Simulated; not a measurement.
## A computed series for SnS: pressure series

The reference is SnS in the GeS type structure (space group Pnma, No. 62; a = 11.155 Å, b = 4.000 Å, c = 4.261 Å).

Cell and atoms are relaxed at each pressure.

The values are results of DFT with PBE-D3(BJ), PAW potentials and a 420 eV plane-wave cutoff, spin-orbit coupling left out, not measurements.

For the base:

| Property | Value |
|---|---|
| Band gap | 0.70 eV |

The aim is a band gap between 0.78 eV and 0.85 eV. Which of these changes reaches it?
A) pressure 30 GPa
B) pressure 2.1 GPa
C) pressure −1 GPa

C, pressure −1 GPa. It gives 0.81 eV; pressure 2.1 GPa gives 0.45 eV; pressure 30 GPa gives zero. Changes not listed may reach it too

The mesh was chosen for an insulator and is coarse for the gapless case. Load acts through the strain it causes; cell and atoms are relaxed under it. Stability against distortions was not tested. No other phases were tried under pressure. The final runs are not spin-polarised. Along this pressure series the structure jumps between pressure 9 GPa and pressure 15 GPa; cells beyond that are another form of it. A zero or small gap of SnS under pressure 30 GPa can be the functional's error rather than a property of the material.
